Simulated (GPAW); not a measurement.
A working GPAW input for the (001) slab of MgH2 (cut from a parent of space group no. 225; 12 atoms in the cell) (DFT PBEsol, plane waves, GPAW PAW datasets PBEsol (made by gpaw-setup)):

```python
from ase import Atoms
from ase.units import GPa
from gpaw import GPAW, PW, FermiDirac

atoms = Atoms(['H', 'H', 'H', 'H', 'H', 'H', 'H', 'H', 'Mg', 'Mg', 'Mg', 'Mg'],
              cell=[[3.408925, 0.000000, 0.000000],
                    [-3.408925, 3.408925, 0.000000],
                    [0.000000, 0.000000, 18.436700]],
              positions=[[1.704462, 0.000000, 7.410503],
                         [0.000000, 1.704462, 7.410503],
                         [0.000000, 1.704462, 4.999996],
                         [1.704462, 0.000000, 4.999996],
                         [1.704462, 0.000000, 12.231405],
                         [0.000000, 1.704462, 12.231405],
                         [0.000000, 1.704462, 9.821009],
                         [1.704462, 0.000000, 9.821009],
                         [0.000000, 0.000000, 8.615691],
                         [1.704462, 1.704462, 6.205203],
                         [0.000000, 0.000000, 13.436704],
                         [1.704462, 1.704462, 11.026197]],
              pbc=True)

calc = GPAW(mode=PW(500),
            xc='PBEsol',
            kpts=(9, 9, 1),
            occupations=FermiDirac(0.136),
            nbands=-16,
            convergence={'forces': 0.001},
            symmetry={'symmorphic': False, 'tolerance': 0.0005},
            maxiter=100,
            txt='-')

atoms.calc = calc

energy = atoms.get_potential_energy()
print('Energy (eV):', round(energy, 6))
forces = atoms.get_forces()
print('Forces (eV/Ang):')
print(forces.round(5))
stress = atoms.get_stress()
print('Stress (GPa, Voigt):', (stress / GPa).round(4))
```

The run converged in 24 iterations: free energy E − TS (from the program's reference atoms) -33.0061 eV; Fermi level (on the code's own zero) -0.73 eV; pressure averaged over the cell with its vacuum -3.01 GPa; largest force (vector length) 0.991 eV/Å. Each of these slips is then made, one at a time:

(1)
```diff
-calc = GPAW(mode=PW(500),
+calc = GPAW(mode=PW(40),
```

(2)
```diff
-from gpaw import GPAW, PW, FermiDirac
+from gpaw import GPAW, PW
-            occupations=FermiDirac(0.136),
+            occupations={'name': 'gaussian', 'width': 0.136},
```

Predict the outcome of each change.


(1) An energy in the wrong unit. The run converged in 27 iterations without an error; against the sound input the free energy rises by 198 eV/atom and the largest force goes from 0.991 to 17.48 eV/Å. The full log also holds: “site-packages/gpaw/utilities/gpts.py:44: UserWarning: Initial realspace grid (5,8,27) inconsistent with symmetries.” and “site-packages/gpaw/utilities/gpts.py:71: UserWarning: Using symmetrized grid: (8,8,27).”.

(2) A keyword that the program does not know. The program stopped before any SCF iteration, with the message: ValueError: Unknown occupation number object name: gaussian.

The starting cell was generated: these elements placed on a structure prototype, without a prior relaxation; it need not be a known phase or ordering of this composition. The slab is cut from that crystal, and its faces are unrelaxed. The two faces of this cut differ, and no dipole correction was used.

Left out of this page: 4 runs of the series outside the window shown, repeating another row's setting, or not comparable.
